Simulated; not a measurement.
Spinel ZnAl₂O₄, treated with PBE (PAW).

Run with plane-wave cutoff 520 eV, 8×8×8 k mesh, Fermi–Dirac smearing 0.01 eV, scalar-relativistic PAW data made under PBE.

The cell is scaled about its equilibrium volume:

Shape and atoms are relaxed at each volume.

```
V (Å³/atom)  P (GPa)  direct gap at Γ (eV)
-----------  -------  --------------------
9.356           8.38                 4.165
9.551           3.97                 4.012
9.746           0.00                 3.862
9.940          -3.58                 3.717
10.135         -6.80                 3.575
```

A straight line through the gaps at Γ against ln V gives a volume deformation potential dE_g(Γ)/d ln V of -7.4 eV: the gap at Γ widens under compression.

Note: the bulk modulus comes from volumes at which shape and atoms were relaxed.

The program is a code for electronic structure.
